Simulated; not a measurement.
Starting structure for CH3 on the 1x1 (0001) surface of beta Si3N4 (cut with top plane 4 N + 3 Si), one in a 1x1 cell, started at the site 'hollow N-N-Si-Si'.

Host crystal: beta Si3N4, with a band gap (PBE, scalar-relativistic without spin-orbit coupling).

```xyz
46
Lattice="7.6637 0.0000 0.0000 -3.8319 6.6370 0.0000 0.0000 0.0000 26.5000" Properties=species:S:1:pos:R:3 pbc="T T T"
N     -2.4096     4.6870     9.5380
N      0.9776     2.2067     9.5380
N      1.4320     6.3803     9.5380
N      3.8319     2.2123     9.3340
Si     2.3494     1.4067     9.8190
Si     3.8754     3.8990     9.8190
Si     5.2708     1.3313     9.8190
N      0.0000     4.4246    10.9932
N      2.4867     0.2481    11.0711
N      2.8034     4.3594    11.0711
N      6.2055     2.0295    11.0711
Si    -1.5884     5.1376    10.9494
Si     0.1768     2.6926    10.9494
Si     1.4116     5.4438    10.9494
N     -2.4235     4.7034    12.4842
N      0.9703     2.1864    12.4842
N      1.4532     6.3841    12.4842
N      3.8319     2.2123    12.5000
Si     2.4047     1.1944    12.5638
Si     3.6639     3.9572    12.5638
Si     5.4269     1.4853    12.5638
N      0.0000     4.4246    14.0000
N      2.3787     0.2529    14.0158
N      2.8615     4.4505    14.0158
N      6.2554     1.9335    14.0158
Si    -1.5951     5.1516    13.9362
Si     0.1679     2.6798    13.9362
Si     1.4271     5.4425    13.9362
N     -2.3736     4.6075    15.4289
N      1.0285     2.2776    15.4289
N      1.3452     6.3888    15.4289
N      3.8319     2.2123    15.5068
Si     2.4203     1.1932    15.5506
Si     3.6551     3.9444    15.5506
Si     5.4202     1.4994    15.5506
N      0.0000     4.4246    17.1660
N      2.3998     0.2567    16.9620
N      2.8542     4.4303    16.9620
N      6.2415     1.9500    16.9620
Si    -1.4389     5.3057    16.6810
Si    -0.0435     2.7380    16.6810
Si     1.4825     5.2303    16.6810
C     -1.4306     3.6278    17.9460
H     -0.4006     3.6278    18.3160
H     -1.9456     4.5198    18.3160
H     -1.9456     2.7358    18.3160
```

Level of theory: PBE (plane waves to 420 eV, PAW).

Set-up: 46 atoms, 7.8 Å thick at the start under the adsorbate (thin: gaps and levels are the slab's own); mesh 3x3x1; 0.01 eV smearing; dipole correction on; 21 atoms held, the rest relaxed; no symmetry held; spin-polarised, no spin-orbit, no U, no dispersion correction. Held atoms (counted from 1): 1, 2, 3, 4, 5, 6, 7, 8, 9, 10, 11, 12, 13, 14, 15, 16, 17, 18, 19, 20, 21.

Question: Which atoms move most when this structure relaxes, how far, and what energy is gained?

Answer: the energy falls by 8.81 eV. The run ends with a moment of 0.8 μB a cell, a value that depends on the mesh. At the end it is bonded to Si. In PBE it is, or lies within 0.03 eV of, the lowest of the starts that converged. Moves over a fifth of the largest (Å, atoms counted from 1):

| atom | Δx | Δy | Δz |
|---|---|---|---|
| H44 | -1.37 | 1.32 | 1.11 |
| H45 | -1.47 | 0.76 | 0.49 |
| C43 | -1.07 | 1.09 | 0.69 |
| H46 | -0.78 | 0.91 | 0.35 |
| Si40 | -0.24 | -0.09 | 0.36 |

Path of the relaxation:

| step | E − E_final (eV) | largest force component (eV/Å) |
|---|---|---|
| 1 | 8.810 | 7.419 |
| 4 | 2.665 | 1.522 |
| 6 | 1.622 | 1.887 |
| 9 | 0.326 | 0.534 |
| 11 | 0.111 | 0.127 |
| 14 | 0.018 | 0.175 |
| 16 | 0.004 | 0.140 |
| 20 | 0.000 | 0.007 |
